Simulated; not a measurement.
Short convergence ladders for ScF₃ (R32, 4 atoms in the cell)

```
CELL_PARAMETERS angstrom
      2.86541     1.65434     2.33814
     -2.86541     1.65434     2.33814
      0.00000    -3.30869     2.33814
ATOMIC_POSITIONS crystal
  Sc 0.00000 0.00000 0.00000
  F  0.50000 0.00193 0.99807
  F  0.99807 0.50000 0.00193
  F  0.00193 0.99807 0.50000
```

Base method: LDA (PW92), default PAW files made with PBE (plane waves).

Base settings: basis.ecutwfc = 420 eV; kpoints.mp_grid.grid = 6 6 6; hamiltonian.xc = lda; hamiltonian.pseudopotentials = {kind: paw} (the program's default PAW files); scf.occupations.method = fixed.

**Zone-centre phonons against the mesh**

In this ladder: phonons.method = dfpt; phonons.dielectric = true; phonons.rigid_motions = translations.

Frequencies are those of the unrelaxed cell, without the LO-TO term of polar crystals.

Only quantities that move along the ladder and can be compared are tabulated.

```csv
kpoints.mp_grid.grid,highest zone-centre frequency (cm⁻¹),lowest optical frequency (cm⁻¹)
2 2 2,379.1,67.9
3 3 3,394.6,139.0
4 4 4,396.1,144.8
10 10 10,396.4,145.8
12 12 12,396.4,145.8
```

Coarsest kpoints.mp_grid.grid that holds the lowest optical frequency within 5 cm⁻¹ of the last step, with all finer ones: 4 4 4; the step before is off by 6.7 cm⁻¹.

Coarsest kpoints.mp_grid.grid that holds the highest zone-centre frequency within 5 cm⁻¹ of the last step, with all finer ones: 3 3 3; the step before is off by 17 cm⁻¹.

**The force threshold of a relaxation**

On ScF3 (R3, 4 atoms in the cell): one atom moved by 0.15 angstrom.

In this ladder: relax = atoms.

The mesh stays at the base's, so the ladder's end is converged at best in this setting alone.

Only quantities that move along the ladder and can be compared are tabulated.

| relax.f_tol | largest force left (eV/Å) | relaxation steps |
|---|---|---|
| 0.2 eV/Å | 0.0093 | 4 |
| 0.05 eV/Å | 0.0078 | 4 |
| 0.02 eV/Å | 0.0077 | 4 |
| 0.005 eV/Å | 0.0001 | 5 |
| 0.001 eV/Å | 0.0001 | 6 |

Coarsest relax.f_tol that holds the largest force left within 0.005 eV/Å of the last step, with all finer ones: 0.005 eV/Å; the step before is off by 0.0076 eV/Å.

**The dielectric constant against the mesh**

In this ladder: dielectric = true; dielectric.field_mesh = kpoints.

Only quantities that move along the ladder and can be compared are tabulated.

| kpoints.mp_grid.grid | largest Born charge (mean of the diagonal) (e) | mean ε∞ |
|---|---|---|
| 2 2 2 | 4.076 | 2.216 |
| 4 4 4 | 3.973 | 2.257 |
| 6 6 6 | 3.972 | 2.261 |
| 10 10 10 | 3.972 | 2.261 |

Coarsest kpoints.mp_grid.grid that holds the largest Born charge (mean of the diagonal) within 0.05 e of the last step, with all finer ones: 4 4 4; the step before is off by 0.10 e.

Coarsest kpoints.mp_grid.grid that holds the mean ε∞ within 0.02 of the last step, with all finer ones: 4 4 4; the step before is off by 0.045.

On the base run: the starting cell comes from a database of computed structures (which also holds hypothetical and non-ambient phases and stackings), without a prior relaxation at this level. Its lattice was rescaled by up to half a per cent. In the base run, with a pressure of about -6 GPa the cell is away from its equilibrium volume at this level.

Left out of this page: 1 run of the series stopped by limits of time or memory.

Keys are those of the program.
